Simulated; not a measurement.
Structures of equal composition on the (111)B surface of zinc-blende InP (P plane on top): 2x2 Al adatom at H3; 2x2 Al adatom at T4. The slabs share one bottom face, and each structure is named by its start. These are constructed structures in small cells; real faces may alloy, dewet or reconstruct in larger ones, and not all known structures of the face are among them. Slabs of about 14 Å, Fermi-Dirac smearing of 0.025 eV. Bottom of the slabs: H caps. Relaxed from the named starts with such symmetry as they have, on meshes of like density; energies extrapolated to zero smearing; spin only where a row says so; no spin-orbit coupling, no U. Brackets mark spin-polarised runs, whose order is one that fits the cell. Where a second, spin-polarised start was run, the lower counts.

The numbers are results of PBE (plane waves to 420 eV, PAW), not measurements.

Question: Put the candidates in order of energy per 1x1 cell, lowest first, for PBE.

Answer: 2x2 Al adatom at H3 (0.000 eV, a narrow gap of 0.06 eV by band count), 2x2 Al adatom at T4 (0.074 eV (3 Al–P bonds formed), gap 0.54 eV on the mesh)
